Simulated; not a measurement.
Subject: the formation energy of NiCl2 (R-3m) from the elements. Reaction: Ni (fcc) + Cl2 (gas) → NiCl2 (R-3m). Negative: the products are lower in energy. The value is per atom of the solid.

NiCl2 (R-3m), 3 atoms in the cell; spin state with PBE: net moment 2.0 μB a cell, k-point mesh 12×12×12 on the run's own vectors.
```yaml
crystal:
  lattice:
    - [-1.72675, 2.99082, 0.00000]
    - [-3.45351, 0.00000, 0.00000]
    - [-1.72675, 0.99694, 5.72164]
  atoms:
    - { symbol: Ni, position: [0.00000, 0.00000, 0.00000] }
    - { symbol: Cl, position: [0.74297, 0.74297, 0.77109] }
    - { symbol: Cl, position: [0.25703, 0.25703, 0.22891] }
```

Ni (fcc, Fm-3m), 1 atom in the cell; spin state with PBE: net moment 0.6 μB a cell, k-point mesh 30×30×30 on the run's own vectors. Conventional cell: a = b = c = 3.480 Å, α = β = γ = 90.00°.

An isolated Cl2 molecule (singlet) in a box of 11 × 11 × 14 Å.

All numbers come from an electronic-structure code, plane waves with PAW, the program's default PAW set, cutoff 420 eV, 500 eV for r2SCAN. The structures are at rest with PBE+D3(BJ); other levels are single points on them. Neutral cells; Fermi-Dirac smearing of at most 0.10 eV in the solids, energies taken to zero width. The lattices are those relaxed with PBE+D3(BJ), so at other levels the solids can be strained, which adds to the spread. A dispersion term (D3(BJ), or D4 for r2SCAN) was computed beside these levels and is taken off wherever the name lacks it. No zero-point or thermal terms. The d electrons get no Hubbard U. No search over spin orders was made beyond those shown. Where moments are parallel, another order may lie lower.

Task: What value does PBE+D3(BJ) give?

Result: -0.74 eV/atom, for Ni (fcc) + Cl2 (gas) → NiCl2 (R-3m).

Task: How does the value move with the functional?

Result: 
```
Method     value (eV/atom)  less PBE+D3(BJ)
---------  ---------------  ---------------
PBE                  -0.66             0.08
r2SCAN+D4            -1.11            -0.37
```

The levels shown span 0.45 eV/atom, from r2SCAN+D4 (-1.11) to PBE (-0.66).
